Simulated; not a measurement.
## Report: zincblende GaP (F-43m), biaxial stress in the (001) plane

Cell and atoms are relaxed with PBEsol to each stress (compression positive); bands and masses by r2SCAN with spin-orbit coupling, rigid bands (plane waves, PAW). Strains are changes of length against the unloaded cell.

```
GaP
1.0
    0.00000     2.71923     2.71923
    2.71923     0.00000     2.71923
    2.71923     2.71923     0.00000
Ga P
1 1
Cartesian
  0.00000   0.00000   0.00000
  1.35961   1.35961   1.35961
```

| stress (GPa) | strain [001] (%) | strain [100] (%) | gap (eV) | mₑ* [001] | mₑ* [100] | mₕ* [001] | mₕ* [100] |
|---|---|---|---|---|---|---|---|
| -5.60 | -4.30 | 4.65 | 1.069 | 0.86 | 0.24 | 0.166 | 0.42 |
| -4.20 | -3.05 | 3.34 | 1.277 | 0.87 | 0.24 | 0.194 | 0.42 |
| -2.80 | -1.93 | 2.14 | 1.469 | 0.93 | 0.24 | 0.24 | 0.43 |
| -1.40 | -0.92 | 1.02 | 1.650 | 1.06 | 0.25 | 0.35 | 0.45 |
| 0 | 0 | 0 | 1.806 | 0.34 | 0.34 | 0.48 | 0.48 |
| 1.40 | 0.85 | -0.96 | 1.697 | 0.25 | 0.41 | 0.48 | 0.40 |
| 2.80 | 1.64 | -1.86 | 1.592 | 0.25 | 0.40 | 0.42 | 0.35 |
| 4.20 | 2.38 | -2.71 | 1.489 | 0.25 | 0.39 | 0.40 | 0.33 |

[001] is the normal of the loaded plane; [010] strains as [100]. Masses are conductivity masses at 300 K in electron masses.

Problem. From the two loads next to zero, find the biaxial modulus and the ratio of out-of-plane to in-plane strain.

Solution. Between -1.40 and 1.40 GPa the strain along [100] changes by -1.98 % and that along [001] by 1.77 %. The modulus is 2.80/0.0198 = 141 GPa and the ratio of the strains 0.89 (PBEsol, atoms relaxed). For a cubic (001) plane the ratio is 2C₁₂/C₁₁ and the modulus C₁₁ + C₁₂ − 2C₁₂²/C₁₁, which gives C₁₁ ≈ 135 GPa and C₁₂ ≈ 60 GPa.

Problem. Is the response still linear at the largest tension?

Solution. The modulus predicts 3.96 % at -5.60 GPa; the table has 4.65 %, so the crystal is softer there.

Problem. How fast does the gap move on either side of zero load?

Solution. Under tension, (1.650 − 1.806) eV over -1.40 GPa = 111 meV/GPa, or about -15 eV per unit strain; under compression, (1.697 − 1.806) eV over 1.40 GPa = -78 meV/GPa, or about 11 eV per unit strain. The two slopes part by 189 meV/GPa; gaps are resolved to about 0.01 eV, which allows 14 meV/GPa, so they differ, even in sign: the gap has a turning point near zero load.

Problem. Take the carrier density and the relaxation time as fixed, so that ρ ∝ m*. What gauge factor (Δρ/ρ)/ε follows for current along [100] at the loads next to zero?

Solution. electrons at -1.40 GPa: (0.25/0.34 − 1)/0.0102 ≈ -26; electrons at 1.40 GPa: (0.41/0.34 − 1)/-0.0096 ≈ -21; holes at 1.40 GPa: (0.40/0.48 − 1)/-0.0096 ≈ 17. These are means over a finite load; the small-strain gauge factor differs, most where the load has already emptied the upper valleys or bands. Carriers and loads whose mass moves by under 12 % aren't resolved and aren't listed. The change of shape, which adds a term of order 1 to 2, and that of the scattering between valleys or bands are left out.

Masses are those of dilute carriers in rigid bands with one relaxation time, without polarons. Third decimals of gaps are kept for the arithmetic. Every relaxation keeps the zincblende phase (space group I-4m2 under this load), so a transition, a distortion that breaks the symmetry or fracture can't show.
